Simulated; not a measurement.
## A computed series for CdSiP2: pressure series

The parent structure is CdSiP2 in the chalcopyrite structure (space group I-42d, No. 122; a = 5.694 Å, c = 10.482 Å).

Cell and atoms are relaxed at each pressure.

Computed with DFT with r2SCAN, PAW potentials and a 500 eV plane-wave cutoff, scalar-relativistic without spin-orbit coupling.

| pressure (GPa) | volume per atom (Å³/atom) |
|---|---|
| -2 | 21.790 |
| -1 | 21.507 |
| 0 | 21.242 |
| 0.9 | 21.020 |
| 2.1 | 20.739 |
| 4.5 | ? |
| 9 | 19.430 |
| 15 | 18.563 |
| 22.5 | 17.687 |

### Question
Fit the third-order Birch–Murnaghan form P(V) = (3B₀/2)[(V₀/V)^(7/3) − (V₀/V)^(5/3)]·[1 + (3/4)(B₀′ − 4)((V₀/V)^(2/3) − 1)] (squares taken in P) to the rows shown and predict the withheld row.

### Answer
Least squares on the printed values gives V₀ = 21.244 Å³/atom, B₀ = 83.7 GPa, B₀′ = 4.2; this predicts 20.237 Å³/atom, and the run gives 20.233 Å³/atom, 0.004 lower.

Load acts through the strain it causes; cell and atoms are relaxed under it. No phonon test of stability was made. No other phases were tried under pressure.
